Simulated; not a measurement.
## Equilibrium volume per atom of Al₂O₃ (C2/m, No. 12; θ-alumina, a metastable phase, not corundum; start mp-7048) at several levels of theory

No measured value is used here.

```json
[
 {"level (code)": "LDA", "value (Å³/atom)": "…"},
 {"level (code)": "PBE", "value (Å³/atom)": "9.66"},
 {"level (code)": "PBEsol", "value (Å³/atom)": "9.42"},
 {"level (code)": "PBE-D3(BJ)", "value (Å³/atom)": "9.47"},
 {"level (code)": "PBE-D4", "value (Å³/atom)": "9.45"}
]
```

Problem. Fill in the missing entries.

Solution. 
- LDA, value (Å³/atom): 9.16

LDA, PBE, PBEsol, PBE-D3(BJ), PBE-D4: the relaxation could not lower the start's symmetry, so the cell can be a saddle point above a distorted one. The program's density-functional and Hartree–Fock values are scalar-relativistic unless marked +SOC, with PAW data made under PBE.

The start mp-7048 is a Materials Project structure.
